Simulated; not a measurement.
Si (Cmcm): band-edge transport data

Here is the system:

```
Si
1.0
    3.74395     0.00000     0.00000
   -1.87198     3.33148     0.00000
    0.00000     0.00000     6.34123
Si
4
Direct
  0.33473   0.66945   0.00124
  0.66527   0.33055   0.50124
  0.33473   0.66945   0.37376
  0.66527   0.33055   0.87376
```

Computed with r2SCAN with spin-orbit coupling, rigid bands (plane waves, PAW). Condition of this run: uniaxial stress along a of 3.6 GPa (compression positive) (the target of the relaxation). How the cell was made: cell and atoms relaxed with PBEsol, then loaded as said.

| Item | Value |
|---|---|
| band gap | 0.34 eV |
| electron conductivity mass (300 K, dilute) | 0.34 (x), 0.144 (y), 1.12 (z) mₑ |
| hole conductivity mass (300 K, dilute) | 0.151 (x), 0.59 (y), 0.57 (z) mₑ |
| effective density of states N_c (300 K) | 1.8e19 cm⁻³ |
| effective density of states N_v (300 K) | 5.2e18 cm⁻³ |
| density-of-states mass, electrons | 0.81 mₑ |
| density-of-states mass, holes | 0.35 mₑ |
| Seebeck coefficient, n-type 1e19 cm⁻³, 300 K | -271 μV/K |
| best n-type power factor at 300 K for τ = 10 fs (best axis; densities from 1e16 to 1e21 cm⁻³ tried, whether or not they can be reached) | 27 μW/(cm·K²) at 3e20 cm⁻³ |
| Seebeck coefficient, p-type 1e19 cm⁻³, 300 K | 175 μV/K |
| best p-type power factor at 300 K for τ = 10 fs (best axis; densities from 1e16 to 1e21 cm⁻³ tried, whether or not they can be reached) | 5.3 μW/(cm·K²) at 1e19 cm⁻³ |

Rigid bands; masses and Seebeck coefficients take one relaxation time τ for all states and one kind of carrier; polarons and phonon drag are left out. Geometry: cell and atoms relaxed with PBEsol.

This is hexagonal-diamond (lonsdaleite-type) silicon, space group No. 194 when unloaded; the uniaxial stress lowers its symmetry to Cmcm. It is metastable: the form stable at room temperature and pressure is cubic diamond (No. 227).
